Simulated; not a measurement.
Adsorption energy and surface dipole of one O on a slab of composition ZrC (8 atoms a cell, 7.0 Å from the lowest to the highest atom), built from the crystal ZrC of space group 225, at the in-plane lattice given, started with O 1.9 Å from Zr, worked from the runs' numbers; total energies count from the potentials' own zero.

End structure:

```xyz
9
Lattice="3.3325 0.0000 0.0000 -3.3325 3.3325 0.0000 0.0000 0.0000 26.0000" Properties=species:S:1:pos:R:3 pbc="T T T"
C      0.0000     0.0000     8.0000
C     -1.6663     1.6663    10.3564
C     -0.0068     0.0002    12.7050
C     -1.7108     1.6647    14.9446
Zr     0.0000     0.0000    10.3564
Zr    -1.6663     1.6663     8.0000
Zr    -0.0609    -0.0001    14.9977
Zr    -1.6693     1.6655    12.6886
O     -1.0429     1.6679    16.1812
```

All values below come from r2SCAN, at the PBE geometry (plane waves to 500 eV, PAW).

Slab: 9 atoms; k 12x9x1, smearing 0.1 eV, dipole-corrected; single point; no symmetry held, on the structure that PBE left; no spin, no spin-orbit, no U, no dispersion correction. At the end it is bonded to C + Zr. In PBE it is, or lies within 0.03 eV of, the lowest of the starts that converged.

```csv
quantity,value
slab with the adsorbate,-18361.269 eV
"clean slab, same cell and mesh",-17792.372 eV
"reference, ½ O2(g)",-565.980 eV
area of the cell,11.11 Å²
change of the step from the bottom to the top vacuum level,0.505 eV
```

Task: What is the adsorption energy against this reference?

Result: E(slab + adsorbate) − E(slab) − E(reference) = -2.92 eV, so in this state the adsorbate is more stable than in the reference, at a coverage of 9.00 a nm².

Task: What dipole does adsorption add to the slab along the outward normal (Helmholtz relation, ε₀ = 0.005526 e/(V·Å))?

Result: p = −ε₀·A·ΔV = -0.031 e·Å = -0.15 D; its negative end points to the vacuum, which raises the vacuum level.
